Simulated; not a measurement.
Starting geometry of a relaxation of a model of amorphous Al₄₅O₇₂H₉, as a machine-learned potential (CHGNet) and a short ab initio anneal left it, thermal displacements included (the thermostat lags, so the frame can be far hotter than the set 300 K). It is a model cell: composition and starting density were chosen by hand, and all elements were melted together.

```
Al5HO8
1.0
   10.76450     0.00000     0.00000
    0.00000    10.76450     0.00000
    0.00000     0.00000    10.76450
Al O H
45 72 9
Direct
  0.61317   0.75216   0.47933
  0.40020   0.15324   0.23740
  0.32478   0.12370   0.49716
  0.95845   0.43699   0.96219
  0.74344   0.87636   0.85236
  0.85577   0.79911   0.63284
  0.16713   0.80086   0.67571
  0.22865   0.02683   0.87754
  0.48728   0.93534   0.97636
  0.41384   0.19701   0.96488
  0.52395   0.98187   0.73802
  0.04699   0.57889   0.69859
  0.90671   0.51593   0.24863
  0.16288   0.59271   0.42337
  0.61484   0.14974   0.11852
  0.22521   0.58824   0.90516
  0.70031   0.18665   0.85514
  0.56372   0.42304   0.75232
  0.02592   0.81986   0.25476
  0.68108   0.21311   0.35813
  0.78653   0.56949   0.78755
  0.79409   0.94573   0.10680
  0.66095   0.48035   0.33554
  0.94653   0.31158   0.71502
  0.25351   0.39984   0.61008
  0.16120   0.29803   0.83134
  0.43836   0.50556   0.44127
  0.43935   0.66893   0.69998
  0.93125   0.24647   0.44467
  0.86104   0.23475   0.16241
  0.05808   0.04338   0.10933
  0.39822   0.86822   0.49240
  0.30852   0.68962   0.20840
  0.82181   0.50798   0.53886
  0.14381   0.07055   0.37755
  0.49349   0.63250   0.94813
  0.68292   0.43354   0.03530
  0.96331   0.12973   0.89784
  0.29208   0.92049   0.22004
  0.77507   0.68074   0.08907
  0.56377   0.82074   0.20994
  0.18061   0.34873   0.31822
  0.78118   0.07586   0.61891
  0.06660   0.01537   0.66155
  0.42233   0.42722   0.14282
  0.07352   0.22609   0.36178
  0.90294   0.10684   0.52268
  0.94821   0.47911   0.78585
  0.38712   0.03691   0.12850
  0.07181   0.46946   0.32121
  0.80425   0.93338   0.71312
  0.68264   0.34851   0.86435
  0.31456   0.21607   0.36246
  0.49694   0.46134   0.28235
  0.79798   0.04622   0.92637
  0.63996   0.34489   0.42550
  0.58578   0.71795   0.07294
  0.74309   0.80721   0.23136
  0.77293   0.79409   0.48133
  0.12488   0.68802   0.80081
  0.01996   0.85960   0.62017
  0.62581   0.10663   0.73552
  0.81913   0.27574   0.31511
  0.33529   0.25131   0.60057
  0.11433   0.32279   0.66844
  0.30586   0.96275   0.39027
  0.51733   0.47520   0.01590
  0.09035   0.00992   0.95741
  0.06850   0.55995   0.99127
  0.18449   0.79685   0.20378
  0.56951   0.86574   0.85553
  0.39869   0.02846   0.84587
  0.16450   0.56274   0.59366
  0.81703   0.52581   0.38957
  0.27559   0.43411   0.43316
  0.71755   0.49050   0.66559
  0.46208   0.29952   0.82600
  0.42639   0.27176   0.10773
  0.70120   0.28141   0.11267
  0.92663   0.39311   0.11900
  0.92026   0.64565   0.59825
  0.20638   0.94713   0.73399
  0.02529   0.30582   0.90217
  0.54954   0.14431   0.28134
  0.56296   0.13245   0.97221
  0.06037   0.12846   0.77349
  0.83706   0.19951   0.75395
  0.43208   0.01125   0.58066
  0.24920   0.45077   0.80524
  0.31879   0.60757   0.04963
  0.91014   0.36564   0.56730
  0.81361   0.52719   0.96200
  0.52420   0.79175   0.60595
  0.37480   0.68506   0.84036
  0.73190   0.53630   0.18184
  0.57920   0.59674   0.81388
  0.80891   0.82557   0.99670
  0.25307   0.19894   0.90213
  0.42678   0.50388   0.62711
  0.31235   0.62898   0.35627
  0.04470   0.70163   0.39125
  0.61727   0.94592   0.10502
  0.29937   0.74908   0.58553
  0.25860   0.40505   0.18125
  0.04952   0.93623   0.36812
  0.95656   0.93236   0.16051
  0.96461   0.16501   0.06492
  0.94232   0.66138   0.16148
  0.77412   0.08314   0.19937
  0.52166   0.83889   0.37088
  0.18136   0.05162   0.21470
  0.67327   0.10193   0.49047
  0.78823   0.72502   0.77754
  0.58272   0.59611   0.43453
  0.29460   0.88936   0.00997
  0.41069   0.80356   0.18529
  0.17024   0.07413   0.53366
  0.74215   0.79841   0.34328
  0.01887   0.61896   0.04771
  0.02364   0.91865   0.44805
  0.18342   0.42208   0.14850
  0.40587   0.30035   0.76377
  0.29928   0.79277   0.00664
  0.59106   0.07421   0.49189
  0.36704   0.18644   0.65315
  0.97364   0.69946   0.44590
```

Calculation: PBE, scalar-relativistic without spin-orbit coupling (plane waves to 420 eV, PAW). Sampling: the zone centre alone; Fermi-Dirac width 0.02 eV; no spin polarisation. The cell may change its volume, not its shape.

Bonds are counted up to Al-Al 2.66 Å, Al-O 2.24 Å, Al-H 1.82 Å, O-O 1.58 Å, O-H 1.24 Å, H-H 0.90 Å. Two cations that share two anions don't count as bonded, nor two that share one unless they lie closer than Al-Al 2.59 Å.

What does the relaxation do?

The energy falls by 158 meV/atom in 21 steps, and the largest force component goes from 4.20 to 0.011 eV/Å. The calculation finished and met its thresholds. The volume changes by +3.7 %, to 1292.9 Å³ (the energy change holds a step of up to some meV/atom where a fresh plane-wave basis is taken at the new cell). Stress components of up to 1.7 GPa stay. Mean coordination at one set of cut-offs (metal atoms count anions alone where O, N, F or Cl are present): Al 4.78 to 4.69, O 3.11 to 3.06, H 1.00 to 1.00.

How do the atoms move (Å, apart from the cell's own change and a common shift)?


```csv
atom,dx,dy,dz
H122,-0.20,1.01,0.69
H123,0.45,0.23,-1.09
H125,0.48,0.91,0.22
O115,0.41,-0.01,-0.58
O89,0.14,-0.08,0.65
O99,-0.38,0.25,-0.30
Al18,0.46,0.00,0.30
O71,0.15,0.43,-0.07
Al28,-0.35,0.07,-0.28
Al27,-0.31,0.17,-0.25
O77,0.00,0.39,-0.17
O47,0.30,-0.04,0.29
O87,-0.20,0.27,-0.22
Al10,0.10,0.15,-0.35
O72,0.11,0.37,-0.07
O65,0.20,0.21,0.26
O63,0.14,-0.30,0.21
Al15,0.25,-0.28,0.09
Al14,-0.16,-0.34,-0.07
Al9,0.04,0.38,0.05
H120,0.07,-0.35,0.10
Al19,-0.06,-0.36,-0.01
O54,-0.33,0.04,-0.12
O96,0.25,-0.18,0.17
H119,0.32,-0.02,0.14
O104,-0.27,-0.21,-0.04
O52,0.11,-0.06,0.31
O86,-0.28,0.11,-0.13
O106,-0.05,-0.33,-0.03
O103,-0.04,0.31,0.10
Al45,-0.26,0.07,-0.18
Al22,-0.03,-0.24,0.20
O92,-0.17,0.22,0.12
H118,0.22,-0.02,-0.20
Al35,0.08,-0.27,-0.07
Al24,0.22,-0.19,0.00
O48,-0.14,0.22,0.12
O73,-0.20,-0.15,-0.14
Al44,-0.04,0.18,-0.22
O64,0.19,0.20,0.03
Al2,0.03,0.15,-0.23
Al31,-0.09,-0.26,0.01
Al11,-0.09,0.24,-0.10
O108,-0.18,-0.06,0.20
O90,0.06,-0.21,0.17
O53,-0.01,-0.24,-0.12
O51,-0.09,0.11,-0.22
Al43,-0.02,0.21,0.15
O70,-0.13,-0.13,-0.18
Al26,0.08,0.15,0.20
Al21,-0.11,0.15,0.17
H126,0.02,-0.24,0.09
O55,0.17,0.13,-0.13
H124,0.19,-0.14,0.08
O100,-0.25,-0.04,-0.04
O75,-0.15,-0.20,0.04
Al42,-0.01,-0.24,0.06
Al34,0.08,-0.22,0.08
O66,-0.04,-0.18,-0.17
O56,-0.21,0.14,0.01
O91,0.20,-0.12,-0.09
O46,0.02,-0.24,-0.05
O78,-0.14,0.01,-0.20
O114,-0.21,0.06,-0.09
O95,-0.19,-0.14,0.03
O50,-0.16,-0.16,0.06
Al4,-0.11,0.20,0.06
H121,-0.18,0.08,-0.12
Al29,0.15,-0.17,0.05
O113,0.16,0.15,-0.06
Al23,-0.20,0.09,-0.03
O109,0.09,-0.09,-0.19
O97,-0.20,-0.10,0.04
Al36,0.13,-0.11,0.14
Al38,0.10,-0.07,0.18
O107,0.12,-0.06,0.17
O81,-0.05,-0.21,-0.04
Al3,0.08,0.11,0.17
O62,0.01,0.15,-0.16
O60,0.13,-0.09,-0.15
O105,-0.12,-0.17,0.06
Al25,0.01,0.20,-0.07
O111,-0.09,-0.17,-0.08
O82,-0.17,0.10,0.07
O83,-0.19,0.05,-0.04
O94,0.04,-0.18,0.05
O69,0.16,-0.03,0.11
Al20,-0.11,0.07,0.14
Al33,-0.13,-0.09,-0.10
O84,0.08,0.10,-0.13
Al40,-0.12,-0.10,0.08
Al37,0.00,-0.11,0.13
Al39,0.02,0.02,-0.17
O112,0.16,0.00,-0.04
O58,-0.12,-0.09,0.06
O93,-0.06,-0.14,0.06
O74,-0.10,-0.13,-0.01
O57,0.04,-0.14,0.03
Al8,0.13,-0.06,0.04
O102,-0.14,0.03,0.04
O110,0.10,0.06,0.10
O101,-0.03,-0.14,0.01
Al7,-0.04,0.09,0.11
Al5,0.11,0.08,-0.03
O76,0.03,-0.12,0.06
Al13,0.02,-0.12,0.07
O85,0.13,0.04,-0.01
Al16,0.08,0.07,0.08
O98,0.01,-0.07,0.10
O67,0.07,-0.05,0.09
O88,0.08,0.07,-0.07
O59,-0.06,-0.09,0.05
Al17,0.08,-0.09,0.00
O117,0.10,0.06,-0.01
Al12,-0.11,0.00,-0.03
O79,0.06,-0.02,0.10
O80,-0.08,0.02,0.07
O49,0.01,-0.01,-0.11
O116,-0.09,-0.04,0.02
Al6,0.00,-0.01,-0.10
Al1,0.01,-0.06,0.03
Al30,-0.01,-0.01,0.07
Al32,0.03,0.05,-0.03
Al41,-0.03,-0.03,-0.03
O68,0.02,-0.04,-0.02
O61,0.00,0.01,-0.02
```
